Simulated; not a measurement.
Step by step: surface energy of the Al(111) slab, the mean of its two faces

We look at the surface energy of the Al(111) slab, the mean of its two faces. Reaction: 8 Al (fcc) → cell A.

A: a slab of Al (fcc, Fm-3m) cut along (111), 8 atoms, hexagonal cell of 2.86 Å (7.1 Å²), symmetry P-3m1 within 0.02 Å, 16.4 Å thick under 16 Å of vacuum, in-plane vectors held at the crystal's; planes from bottom to top: Al × 8; all atoms within 0.5 Å of the crystal's sites, in a cell too small to show a reconstruction; spin state with PBE: run without spin.

Setting: static, neutral cells (PAW) whose structures rest at the PBE level. The program runs with its PAW set soft_1. Other levels take these structures. The lattices are those relaxed with PBE, so at other levels the solids can be strained, which adds to the spread. Space groups of crystals are read within 0.01 Å.

Total energies of the cells in eV, at zero smearing width. They compare only within one column; the weights balance every element.

```csv
cell,atoms,weight,PBE+D3(BJ),PBEsol
A: Al(111) slab,8,+1,-4301.65228,-4195.52110
Al (fcc),1,−8,-537.83782,-524.54539
```

PBE+D3(BJ): (-4301.65228) − 8 × (-537.83782) = 1.0503 eV; dividing by 2 × 7.069 Å² and converting at 16.022 J/m² per eV/Å² gives 1.19 J/m².

PBEsol: (-4195.52110) − 8 × (-524.54539) = 0.8420 eV; dividing by 2 × 7.069 Å² and converting at 16.022 J/m² per eV/Å² gives 0.95 J/m².
